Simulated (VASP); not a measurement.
**Au: transverse stress against strain**

Au (fcc, Fm-3m, 17.927 Å³/atom and stress up to 0.16 GPa in the relaxed cell, cube axes along x, y and z) under a strain ε along a cube axis (axis z), the other axes held. PBE in VASP (plane waves, PAW), 480 eV, 18×18×18 Γ-centred mesh, Methfessel-Paxton smearing 0.10 eV. Against the start cell, which lies near the measured one, the relaxed cell differs by 5.6 % in volume; the values below rest on it. Stress is positive for a compressed cell.

Here s stands for strain and y for stress xx.

| strain (%) | stress xx (GPa) |
|---|---|
| -1.50 | 2.26 |
| -1.00 | 1.53 |
| -0.50 | 0.83 |
| 0.00 | 0.16 |
| 0.50 | -0.49 |
| 1.00 | -1.12 |
| 1.50 | -1.72 |
| 3.00 | ? |

### Question
Fit y against s with a straight line, and predict the withheld value at s = 3.00.

### Answer
Means: s 0, y 0.207. About the means, the sum of products is -9.2800 and the sum of squares of s is 7.0000; the slope is their ratio. Least squares gives y = 0.207 - 1.3257·s. Residuals (row less fit): 0.064, -0.003, -0.040, -0.047, -0.034, -0.001, 0.062; standard error 0.051 (degrees of freedom: 5). The slope gives the elastic constant C12 = about 130 GPa. At the withheld row, y = 0.207 - 1.3257 × 3.0 = -3.770 GPa. The calculation gives -3.41 GPa, 0.360 GPa above the prediction (6.3 % of the range of y in the table with the withheld value included). The row lies outside the fitted rows, so this is an extrapolation. From the scatter of the fitted rows alone, a prediction at this place has a standard error of 0.079 GPa, so the miss is 4.6 times that.

A polynomial of degree 2 through the 12 other runs of the series gives -3.38 there, so most of the miss is curvature that the fit leaves out. In a metal these values are sensitive to mesh and smearing; energies are taken to zero smearing, stresses follow the free energy. Spin-orbit coupling is left out, which can shift these values for the heavy elements here. Rows are the converged runs of the series near zero and its far end; series whose fitted rows scatter by over a few per cent of the range, as at a crossing or softening among them, aren't shown in this form, nor equations of state whose B0' disagrees with the runs' pressures. Most that stay on the fit to the last digits aren't either.
